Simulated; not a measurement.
Subject: the formation energy of W2C (P-3m1) from the elements. Reaction: C (graphite) + 2 W (bcc) → W2C (P-3m1). A negative value means that the right-hand side lies lower. The value is per atom of the solid.

W2C (P-3m1), 3 atoms in the cell; this is a cell whose start was taken from, or built on, an entry of a structure database, and that this text hasn't matched to a measured one; spin state with PBE: run without spin, k-point mesh 12×12×8 on the run's own vectors.
```xyz
3
Lattice="3.0370 0.0000 0.0000 -1.5185 2.6301 0.0000 0.0000 0.0000 4.6514" Properties=species:S:1:pos:R:3 pbc="T T T"
W      0.0000     1.7534     3.4647
W      1.5185     0.8767     1.1867
C      0.0000     0.0000     0.0000
```

C (graphite, P6₃/mmc), 4 atoms in the cell, k-point mesh 18×18×6 on the run's own vectors. Conventional cell: a = b = 2.465 Å, c = 6.741 Å, α = β = 90.00°, γ = 120.00°.

W (bcc, Im-3m), 1 atom in the cell; spin state with PBE: run without spin, k-point mesh 26×26×26 on the run's own vectors. Conventional cell: a = 3.159 Å, b = 3.159 Å, c = 3.159 Å, α = 90.00°, β = 90.00°, γ = 90.00°.

Computed with an electronic-structure code (plane waves, PAW), its PAW set soft_1, cutoff 420 eV. The structures are at rest with PBE+D3(BJ); other levels are single points on them. Neutral cells; Fermi-Dirac smearing of at most 0.10 eV in the solids, energies taken to zero width. The lattices are those relaxed with PBE+D3(BJ), so at other levels the solids can be strained, which adds to the spread. A dispersion term (D3(BJ), or D4 for r2SCAN) was computed beside these levels and is taken off wherever the name lacks it. Space groups of crystals are read within 0.01 Å. Static lattices, no vibrational contributions. The runs are scalar-relativistic, without spin-orbit coupling.

Levels: PBE, PBE+D3(BJ), LDA, PBEsol, RPBE.

Question: At which levels does the right-hand side lie lower?

Answer: uphill: PBE (0.04), RPBE (0.06); too close to call: PBE+D3(BJ) (0.02), PBEsol (-0.02); downhill: LDA (-0.03) (values in eV/atom; within 0.02 eV/atom of zero counts as too close to call). The levels shown span 0.09 eV/atom, from LDA (-0.03) to RPBE (0.06). They disagree on the sign.

The program is a quantum-chemistry and plane-wave code.
